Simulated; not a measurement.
A periodic model of silicon, Ga on a Si site: The frame is taken from a snapshot of dynamics held at 100 K (mean kinetic temperature of the stretch 89 K), run with the CHGNet potential and a short-range wall. The name is that of the starting crystal, which the dynamics can distort; the cell is held at a set size, which can lie a per cent or two off the relaxed lattice, and any defect was built in by hand and is neutral. The stretch lasted under a few ps.

```yaml
crystal:
  lattice:
    - [11.00826, 0.00000, 0.00000]
    - [0.00000, 11.00826, 0.00000]
    - [0.00000, 0.00000, 11.00826]
  atoms:
    - { symbol: Si, position: [0.99643, 0.00030, 0.25472] }
    - { symbol: Si, position: [0.12779, 0.36920, 0.12198] }
    - { symbol: Si, position: [0.00163, 0.24660, 0.00325] }
    - { symbol: Si, position: [0.12436, 0.12709, 0.37893] }
    - { symbol: Si, position: [0.24846, 0.00342, 0.01220] }
    - { symbol: Si, position: [0.38143, 0.36914, 0.37769] }
    - { symbol: Si, position: [0.25106, 0.24701, 0.25173] }
    - { symbol: Si, position: [0.37886, 0.12458, 0.12936] }
    - { symbol: Si, position: [0.99120, 0.99954, 0.75125] }
    - { symbol: Si, position: [0.11502, 0.38246, 0.62102] }
    - { symbol: Si, position: [0.00549, 0.25216, 0.49455] }
    - { symbol: Si, position: [0.11951, 0.12281, 0.87839] }
    - { symbol: Si, position: [0.25183, 0.99906, 0.50120] }
    - { symbol: Si, position: [0.37247, 0.37547, 0.87784] }
    - { symbol: Si, position: [0.23518, 0.25228, 0.75840] }
    - { symbol: Si, position: [0.36862, 0.13461, 0.63131] }
    - { symbol: Si, position: [0.00600, 0.49653, 0.24593] }
    - { symbol: Si, position: [0.12002, 0.88013, 0.13022] }
    - { symbol: Si, position: [0.00517, 0.74912, 0.00293] }
    - { symbol: Si, position: [0.13105, 0.62737, 0.37184] }
    - { symbol: Si, position: [0.24779, 0.49387, 0.99862] }
    - { symbol: Si, position: [0.37657, 0.87432, 0.37366] }
    - { symbol: Si, position: [0.24699, 0.75592, 0.24034] }
    - { symbol: Si, position: [0.36907, 0.63053, 0.12052] }
    - { symbol: Si, position: [0.00426, 0.50571, 0.74506] }
    - { symbol: Si, position: [0.12659, 0.88041, 0.62496] }
    - { symbol: Si, position: [0.00719, 0.75018, 0.49189] }
    - { symbol: Si, position: [0.12702, 0.62309, 0.87438] }
    - { symbol: Si, position: [0.25255, 0.50509, 0.50596] }
    - { symbol: Si, position: [0.36728, 0.88376, 0.87835] }
    - { symbol: Si, position: [0.24592, 0.74925, 0.75054] }
    - { symbol: Si, position: [0.37659, 0.62717, 0.62570] }
    - { symbol: Si, position: [0.50658, 0.99604, 0.25041] }
    - { symbol: Si, position: [0.62832, 0.38202, 0.12548] }
    - { symbol: Si, position: [0.50099, 0.25207, 0.00913] }
    - { symbol: Si, position: [0.63187, 0.12176, 0.37212] }
    - { symbol: Si, position: [0.75306, 0.99747, 0.99380] }
    - { symbol: Si, position: [0.88384, 0.37424, 0.36635] }
    - { symbol: Si, position: [0.75585, 0.24846, 0.24369] }
    - { symbol: Si, position: [0.87750, 0.11842, 0.11744] }
    - { symbol: Si, position: [0.48705, 0.00441, 0.75346] }
    - { symbol: Si, position: [0.62477, 0.36614, 0.62551] }
    - { symbol: Si, position: [0.50136, 0.24441, 0.49893] }
    - { symbol: Si, position: [0.61863, 0.12504, 0.88508] }
    - { symbol: Si, position: [0.74849, 0.99608, 0.49933] }
    - { symbol: Si, position: [0.87410, 0.38034, 0.87894] }
    - { symbol: Si, position: [0.75092, 0.24632, 0.75273] }
    - { symbol: Si, position: [0.87181, 0.12982, 0.61764] }
    - { symbol: Si, position: [0.49042, 0.50172, 0.25079] }
    - { symbol: Si, position: [0.62391, 0.87355, 0.12048] }
    - { symbol: Si, position: [0.49124, 0.75741, 0.99782] }
    - { symbol: Si, position: [0.62043, 0.62079, 0.36892] }
    - { symbol: Si, position: [0.74860, 0.50301, 0.99931] }
    - { symbol: Si, position: [0.87281, 0.87575, 0.37200] }
    - { symbol: Si, position: [0.75561, 0.74972, 0.24435] }
    - { symbol: Si, position: [0.88272, 0.61829, 0.12435] }
    - { symbol: Si, position: [0.50098, 0.49188, 0.74572] }
    - { symbol: Si, position: [0.62084, 0.87743, 0.62545] }
    - { symbol: Si, position: [0.50112, 0.74942, 0.50015] }
    - { symbol: Si, position: [0.62400, 0.61911, 0.87208] }
    - { symbol: Ga, position: [0.75305, 0.49459, 0.50489] }
    - { symbol: Si, position: [0.87720, 0.86830, 0.87334] }
    - { symbol: Si, position: [0.74913, 0.75259, 0.75177] }
    - { symbol: Si, position: [0.88861, 0.63248, 0.62594] }
```

Method: PBE, scalar-relativistic without spin-orbit coupling (plane waves to 420 eV, PAW). Sampling: a 2×2×2 Γ-centred mesh; Fermi-Dirac width 0.02 eV; collinear spin, started from a total moment of 1 μB (the moments died out).

**Question.** What static pressure (without the ions' kinetic part) does the frame have on this sampling and cutoff?

**Answer.** -1.17 GPa

**Question.** Predict the force on each atom.

**Answer.** 
| atom | Fx | Fy | Fz |
|---|---|---|---|
| Si1 | 0.11 | 0.57 | -0.12 |
| Si2 | 0.10 | 0.12 | 0.45 |
| Si3 | -0.48 | 0.52 | -0.50 |
| Si4 | 0.55 | -0.76 | -0.42 |
| Si5 | -0.25 | 0.18 | -0.79 |
| Si6 | -1.02 | 0.56 | 0.08 |
| Si7 | 0.11 | 0.20 | 0.17 |
| Si8 | 0.05 | -0.05 | 0.38 |
| Si9 | 0.56 | 0.27 | -0.56 |
| Si10 | 1.20 | -0.62 | 0.22 |
| Si11 | -0.89 | 0.17 | 0.28 |
| Si12 | 0.03 | -0.51 | 0.11 |
| Si13 | 0.25 | 0.55 | -0.02 |
| Si14 | 0.30 | -0.51 | -0.28 |
| Si15 | 0.64 | 0.57 | -0.75 |
| Si16 | -0.29 | -0.38 | -0.46 |
| Si17 | 0.50 | 0.08 | 0.23 |
| Si18 | -0.08 | -0.03 | -0.36 |
| Si19 | -0.22 | -0.12 | -0.32 |
| Si20 | 0.09 | -0.38 | -0.34 |
| Si21 | 0.17 | 0.82 | 0.16 |
| Si22 | -0.15 | -0.03 | 0.02 |
| Si23 | 0.42 | -0.30 | 1.09 |
| Si24 | 0.03 | -0.67 | -0.07 |
| Si25 | -0.81 | -0.10 | 1.11 |
| Si26 | -0.46 | -0.46 | 0.00 |
| Si27 | -0.27 | 0.63 | 0.52 |
| Si28 | 0.05 | -0.02 | 0.26 |
| Si29 | 0.01 | -0.66 | -0.83 |
| Si30 | -0.44 | -0.67 | -0.15 |
| Si31 | 0.48 | 0.44 | 0.04 |
| Si32 | 0.20 | 0.05 | 0.49 |
| Si33 | -0.30 | 0.22 | 0.04 |
| Si34 | -0.44 | -0.35 | 0.53 |
| Si35 | -0.18 | 0.40 | -0.44 |
| Si36 | -0.29 | 0.32 | -0.03 |
| Si37 | -0.39 | -0.30 | 0.24 |
| Si38 | -0.63 | -0.18 | 0.40 |
| Si39 | -0.02 | 0.09 | 0.10 |
| Si40 | -0.32 | 0.22 | 0.63 |
| Si41 | 1.03 | 0.21 | -0.16 |
| Si42 | 0.11 | 0.04 | 0.06 |
| Si43 | 0.31 | -0.21 | 0.28 |
| Si44 | 0.43 | -0.14 | -0.96 |
| Si45 | 0.15 | 0.25 | 0.10 |
| Si46 | 0.44 | -0.54 | -0.65 |
| Si47 | -0.37 | 0.21 | 0.39 |
| Si48 | 0.32 | -0.37 | 0.41 |
| Si49 | 0.46 | 0.11 | -0.56 |
| Si50 | 0.61 | -0.07 | -0.01 |
| Si51 | 0.76 | -0.79 | -0.39 |
| Si52 | 0.69 | 0.48 | 0.46 |
| Si53 | 0.29 | 0.09 | 0.12 |
| Si54 | 0.10 | -0.52 | 0.43 |
| Si55 | -0.74 | -0.52 | 0.09 |
| Si56 | -0.48 | 0.64 | -0.13 |
| Si57 | -0.28 | 0.26 | 0.25 |
| Si58 | -0.15 | 0.06 | 0.49 |
| Si59 | 0.05 | -0.12 | -0.45 |
| Si60 | -0.48 | 0.87 | 0.01 |
| Ga61 | 0.25 | 0.46 | -0.42 |
| Si62 | -0.18 | 0.22 | 0.43 |
| Si63 | 0.03 | -0.61 | -0.57 |
| Si64 | -1.27 | 0.10 | -0.36 |
(forces in eV/Å)
